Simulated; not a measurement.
Mg₂Si under load (space group Fm-3m), r2SCAN with spin-orbit coupling, rigid bands. Condition of this run: hydrostatic pressure 2 GPa (the target of the relaxation). Band gap 0.40 eV, N_c = 1.22e19 cm⁻³ and N_v = 4.96e19 cm⁻³ at 300 K, conductivity masses of 0.276 mₑ (electrons) and 0.418 mₑ (holes). Take k_BT = 0.02585 eV.

Task: What thermal injection velocity √(2k_BT/πm) limits a ballistic channel?

Result: 1.02e7 cm/s for electrons and 8.32e6 cm/s for holes, a ratio of √(m_h/m_e) = 1.23, for dilute carriers.

Task: Find the intrinsic carrier density and the intrinsic Fermi level.

Result: n_i = √(N_c N_v) exp(−E_g/2k_BT) = 2.46e19 × exp(−7.74) = 1.1e16 cm⁻³. The level lies (k_BT/2) ln(N_v/N_c) = 18 meV from mid-gap (positive towards the conduction band). Each 0.1 eV added to the gap lowers n_i by a factor of 6.9.

Task: What built-in voltage has an abrupt junction with N_A = 1e17 and N_D = 1e17 cm⁻³, all dopants ionised?

Result: V_bi = E_g/e − (k_BT/e) ln(N_c N_v/(N_A N_D)) = 0.40 − 0.02585 × 11.01 = 0.12 V, for the computed gap.

Rigid bands with the computed gap; masses take one relaxation time for all states.
